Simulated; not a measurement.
Adsorption energy and surface dipole of Br on the 1x1 (10-10) surface of wurtzite ZnO (cut with top plane O + Zn), one in a 1x1 cell, started at the site 'bridge Zn-Zn (span 3.3 Å) #2', worked from the runs' numbers; total energies count from the potentials' own zero.

Host crystal: wurtzite ZnO, with a band gap (PBE, scalar-relativistic without spin-orbit coupling).

The numbers are results of PBE (plane waves to 420 eV, PAW), not measurements.

Set-up: 17 atoms, 9.4 Å thick at the start under the adsorbate (thin: gaps and levels are the slab's own); mesh 6x4x1; 0.01 eV smearing; dipole correction on; 8 atoms held, the rest relaxed; no symmetry held; spin-polarised, ending with about 0.6 μB a cell, a value that depends on the mesh; orders that need a larger cell were not tried, no spin-orbit, no U, no dispersion correction. The slab shows no gap over 0.04 eV on its mesh. At the end it is bonded to Zn. In PBE it is, or lies within 0.03 eV of, the lowest of the starts that converged.

```
quantity                                                            value
----------------------------------------------------------  -------------
slab with the adsorbate                                     -33876.142 eV
clean slab, same cell and mesh                              -31092.943 eV
reference, ½ Br2(g)                                          -2783.051 eV
area of the cell                                                 17.36 Å²
change of the step from the bottom to the top vacuum level       1.143 eV
```

Q: What is the adsorption energy against this reference?

A: E(slab + adsorbate) − E(slab) − E(reference) = -0.15 eV, so in this state the adsorbate is more stable than in the reference, at a coverage of 5.76 a nm².

Q: What dipole does adsorption add to the slab along the outward normal (Helmholtz relation, ε₀ = 0.005526 e/(V·Å))?

A: p = −ε₀·A·ΔV = -0.110 e·Å = -0.53 D; its negative end points to the vacuum, which raises the vacuum level.
